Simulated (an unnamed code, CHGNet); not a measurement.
For corundum In2O3 (high-pressure phase), the machine-learned potential CHGNet 0.3.0 (trained on PBE and PBE+U data) gives:

| Quantity | Value |
|---|---|
| equilibrium lattice constant a | 5.569 Å |
| lattice parameter c | 14.813 Å |

What does r²SCAN+rVV10 (PAW; the unnamed code) give for the same quantities?


- lattice constant a: 5.498 Å (shrinks by 1.3 %)
- lattice parameter c: 14.489 Å (drops by 2.2 %)

Changes are worked out from the printed values.

Unless a cell is named, each level is at its own relaxed cell (CHGNet 0.3.0 13.26, r²SCAN+rVV10 12.64 Å³/atom).

The unnamed code's density-functional and Hartree–Fock values are scalar-relativistic unless marked +SOC, with PAW data made under PBE.
